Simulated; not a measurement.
System: ZnS (P3m1, No. 156, 20 atoms in the cell; start mp-557308; a measured phase of this formula has another space group). Method: PBEsol (plane waves, PAW).

Run with plane-wave cutoff 520 eV, 12×12×2 k mesh (along the axes of the cell as run), Fermi–Dirac smearing 0.01 eV, scalar-relativistic PAW data made under PBE.

Cell (relaxed at this level):

```yaml
crystal:
  lattice:
    - [3.78632, 0.00000, 0.00000]
    - [-1.89316, 3.27905, 0.00000]
    - [0.00000, 0.00000, 30.94657]
  atoms:
    - { symbol: Zn, position: [0.00000, 0.00000, 0.59991] }
    - { symbol: Zn, position: [0.66667, 0.33333, 0.20012] }
    - { symbol: Zn, position: [0.66667, 0.33333, 0.79993] }
    - { symbol: Zn, position: [0.33333, 0.66667, 0.69985] }
    - { symbol: Zn, position: [0.00000, 0.00000, 0.30006] }
    - { symbol: Zn, position: [0.00000, 0.00000, 0.00009] }
    - { symbol: Zn, position: [0.33333, 0.66667, 0.90004] }
    - { symbol: Zn, position: [0.66667, 0.33333, 0.49996] }
    - { symbol: Zn, position: [0.33333, 0.66667, 0.10020] }
    - { symbol: Zn, position: [0.33333, 0.66667, 0.40001] }
    - { symbol: S, position: [0.00000, 0.00000, 0.07517] }
    - { symbol: S, position: [0.00000, 0.00000, 0.67485] }
    - { symbol: S, position: [0.33333, 0.66667, 0.97495] }
    - { symbol: S, position: [0.33333, 0.66667, 0.47496] }
    - { symbol: S, position: [0.66667, 0.33333, 0.57491] }
    - { symbol: S, position: [0.33333, 0.66667, 0.77479] }
    - { symbol: S, position: [0.66667, 0.33333, 0.27506] }
    - { symbol: S, position: [0.33333, 0.66667, 0.17512] }
    - { symbol: S, position: [0.00000, 0.00000, 0.37501] }
    - { symbol: S, position: [0.66667, 0.33333, 0.87501] }
```

### Question
What does this level give for the band gap?

### Answer

- band gap = 2.10 eV (direct)

Static lattice: no zero-point or thermal effects.

Cost on a shared machine: about 8 core-minutes (a rough figure).

A start named mp-… is a Materials Project structure, which need not be a measured phase.
